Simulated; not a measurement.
Ti2Cu (I4/mmm, No. 139, 3 atoms in the cell; start mp-742), treated with LDA (plane waves, PAW).

Numerical settings: plane-wave cutoff 520 eV, 26×26×26 k mesh, Fermi–Dirac smearing 0.05 eV, no spin polarisation, scalar-relativistic PAW data made under PBE.

Cell (relaxed at this level):

```cif
data_CuTi2
_chemical_formula_sum 'Ti2 Cu1'
_space_group_name_H-M_alt 'P 1'
_space_group_IT_number 1
_cell_length_a 5.61613
_cell_length_b 5.61613
_cell_length_c 5.61613
_cell_angle_alpha 150.460
_cell_angle_beta 150.460
_cell_angle_gamma 42.266
loop_
_space_group_symop_operation_xyz
  'x, y, z'
loop_
_atom_site_label
_atom_site_type_symbol
_atom_site_fract_x
_atom_site_fract_y
_atom_site_fract_z
_atom_site_occupancy
Ti1 Ti 0.66127 0.66127 0.00000 1
Ti2 Ti 0.33873 0.33873 0.00000 1
Cu1 Cu 0.00000 0.00000 0.00000 1
```

Problem. Predict the bulk modulus B0.

Solution. 
bulk modulus B0: 148 GPa

Note: the run has no spin polarisation, so it can have missed a magnetic state; the bulk modulus is −V dP/dV from two relaxed cells at ±2 % in volume; the relaxation could not lower the start's symmetry, so the cell can be a saddle point above a distorted one.

The computed numbers hold no vibrational or temperature effects.

A start named mp-… is a Materials Project structure, which need not be a measured phase.
